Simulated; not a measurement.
```yaml
crystal:
  lattice:
    - [4.06417, 0.00000, 0.00000]
    - [0.00000, 4.06417, 0.00000]
    - [0.00000, 0.00000, 22.78134]
  atoms:
    - { symbol: Mg, position: [0.00000, 0.00000, 0.00511] }
    - { symbol: S, position: [0.50000, 0.00000, 0.06705] }
    - { symbol: Mg, position: [0.50000, 0.50000, 0.12896] }
    - { symbol: S, position: [0.00000, 0.50000, 0.19039] }
    - { symbol: Zn, position: [0.00000, 0.00000, 0.24659] }
    - { symbol: Se, position: [0.50000, 0.00000, 0.30917] }
    - { symbol: Zn, position: [0.50000, 0.50000, 0.37179] }
    - { symbol: Se, position: [0.00000, 0.50000, 0.43443] }
    - { symbol: Zn, position: [0.00000, 0.00000, 0.49722] }
    - { symbol: Se, position: [0.50000, 0.00000, 0.55984] }
    - { symbol: Zn, position: [0.50000, 0.50000, 0.62263] }
    - { symbol: Se, position: [0.00000, 0.50000, 0.68525] }
    - { symbol: Zn, position: [0.00000, 0.00000, 0.74804] }
    - { symbol: Se, position: [0.50000, 0.00000, 0.81063] }
    - { symbol: Zn, position: [0.50000, 0.50000, 0.87346] }
    - { symbol: Se, position: [0.00000, 0.50000, 0.93603] }
```

Method: PBE (plane waves to 420 eV, PAW). Spin–orbit coupling is left out; PBE gaps are too small against experiment. Its k-point mesh 6×6×1, Fermi–Dirac width 0.01 eV.

### Question
This cell holds two materials in layers. Name them, and give its gap.

### Answer
A (001) superlattice of 2 double layers of MgS and 6 of ZnSe (both in the zinc blende type), in-plane lattice that of GaAs; the cell holds Mg2S2Zn6Se6; its two interfaces are unlike, and offsets are their mean (MgS held in this type, which need not be the stable form).
The strain of bulk MgS held on this lattice, in plane and along the normal is +0.87 %, then -1.25 % and the PBE gap of the superlattice over the mesh and listed points off it is 1.43 eV.
